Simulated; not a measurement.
Some atoms of an NVE trajectory of MoSi2 (C11b type), cell Si36Mo18, begun in the crystal structure [in the run: it stayed crystalline; mean temperature 2166 K (target 2120 K); density 5.80 g/cm³, volume +8 % from the start crystal's; under uneven stress (diagonal components 0.9 GPa apart)]; time step 2.0 fs, velocity Verlet. The numbers are results of PBE (plane waves, PAW), not measurements. On the run's last frame a denser k-mesh moved the forces by 0.022 eV/Å rms, the static pressure by 0.06 GPa and the free energy by 0 meV/atom, which is about how far such values are converged.

```json
[
 {"atom": "Si4", "mass (u)": "28.085", "x y z (Å)": "2.08556 1.22336 7.16840", "v (Å/fs)": "0.002735 -0.007741 -0.004800", "F (eV/Å)": "-0.2418 0.0177 -0.7232"},
 {"atom": "Si9", "mass (u)": "28.085", "x y z (Å)": "0.32241 2.97455 5.76620", "v (Å/fs)": "-0.008737 0.009381 -0.005291", "F (eV/Å)": "0.1665 0.1779 1.3385"},
 {"atom": "Mo24", "mass (u)": "95.950", "x y z (Å)": "5.55382 1.65310 4.34378", "v (Å/fs)": "0.003477 0.004395 -0.004432", "F (eV/Å)": "-3.0690 -3.4457 2.0680"},
 {"atom": "Si26", "mass (u)": "28.085", "x y z (Å)": "3.71580 2.98783 3.12356", "v (Å/fs)": "-0.002473 -0.000274 0.003581", "F (eV/Å)": "1.2964 -0.9055 1.1351"},
 {"atom": "Si27", "mass (u)": "28.085", "x y z (Å)": "3.54447 2.83650 5.55108", "v (Å/fs)": "0.009610 0.010389 0.009453", "F (eV/Å)": "1.2265 0.4536 1.9295"},
 {"atom": "Si33", "mass (u)": "28.085", "x y z (Å)": "3.47941 6.18460 5.58241", "v (Å/fs)": "-0.001075 0.012560 0.018235", "F (eV/Å)": "1.8318 0.2843 2.2094"},
 {"atom": "Si49", "mass (u)": "28.085", "x y z (Å)": "8.85296 7.87809 1.51143", "v (Å/fs)": "-0.002279 -0.005265 -0.006681", "F (eV/Å)": "-1.6045 0.5049 1.2932"},
 {"atom": "Si52", "mass (u)": "28.085", "x y z (Å)": "8.90415 8.03861 7.18357", "v (Å/fs)": "-0.005899 0.005092 0.008707", "F (eV/Å)": "-0.9961 -0.8334 -0.2232"}
]
```

Give their positions one step later.

x' = x + vΔt + FΔt²/(2m), with 1 eV/(Å·u) = 0.0096485 Å/fs².
```json
[
 {"atom": "Si4", "x' y' z' (Å)": "2.09087 1.20789 7.15830"},
 {"atom": "Si9", "x' y' z' (Å)": "0.30505 2.99344 5.75654"},
 {"atom": "Mo24", "x' y' z' (Å)": "5.56015 1.66120 4.33533"},
 {"atom": "Si26", "x' y' z' (Å)": "3.71175 2.98666 3.13150"},
 {"atom": "Si27", "x' y' z' (Å)": "3.56453 2.85759 5.57132"},
 {"atom": "Si33", "x' y' z' (Å)": "3.47852 6.20991 5.62040"},
 {"atom": "Si49", "x' y' z' (Å)": "8.84730 7.86791 1.49895"},
 {"atom": "Si52", "x' y' z' (Å)": "8.89167 8.04823 7.20083"}
]
```
